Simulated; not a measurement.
# BeS: biaxial strain +2.08 %, plane normal [111], relaxed out of plane

Start from BeS in the zinc blende structure (space group F-43m, No. 216; a = 4.8761 Å). Axes: x, y, z lie along the cube axes.

The change: tensile biaxial strain of 2.08 % in the plane normal to [111], as in epitaxy on a mismatched substrate; the out-of-plane cell vector and the atoms relax.

Method: Kohn–Sham DFT with the PBE functional, run with PAW and 420 eV plane waves, spin-orbit coupling left out. Γ-centred 12×12×12 mesh, Fermi–Dirac width 0.05 eV.

```json
[
 {"quantity": "volume per atom", "base": "14.49 Å³", "changed": "14.99 Å³", "shift": "+0.494 Å³"},
 {"quantity": "space group", "base": "F-43m (No. 216)", "changed": "R3m (No. 160)", "shift": "–"},
 {"quantity": "shortest interatomic distance", "base": "2.111 Å", "changed": "2.110 Å", "shift": "-0.001 Å"},
 {"quantity": "energy relative to the base (free energy F)", "base": "0 meV/atom", "changed": "+8.5 meV/atom", "shift": "+8.5 meV/atom"},
 {"quantity": "pressure (mean of the normal stresses, compression positive)", "base": "0.00 GPa", "changed": "-2.89 GPa", "shift": "-2.89 GPa"},
 {"quantity": "band gap", "base": "3.15 eV", "changed": "3.09 eV", "shift": "-0.06 eV"},
 {"quantity": "gap character", "base": "–", "changed": "indirect, Γ → F", "shift": "–"},
 {"quantity": "hole mass", "base": "–", "changed": "0.22 mₑ out of plane, 1.2 mₑ in plane (at Γ)", "shift": "–"},
 {"quantity": "valence-band top at Γ (three highest levels, from the VBM)", "base": "0.00, 0.00, 0.00 eV", "changed": "0.00, -0.17, -0.17 eV", "shift": "–"},
 {"quantity": "out-of-plane strain", "base": "–", "changed": "-0.76 %", "shift": "–"},
 {"quantity": "ratio −ε⊥/ε∥", "base": "–", "changed": "0.37", "shift": "–"},
 {"quantity": "mean in-plane stress (compression positive)", "base": "–", "changed": "-4.3 GPa", "shift": "–"}
]
```

Effective masses come from finite differences of ±0.01 Å⁻¹. Stability against distortions was not tested. k-point labels follow each cell's own Brillouin zone.
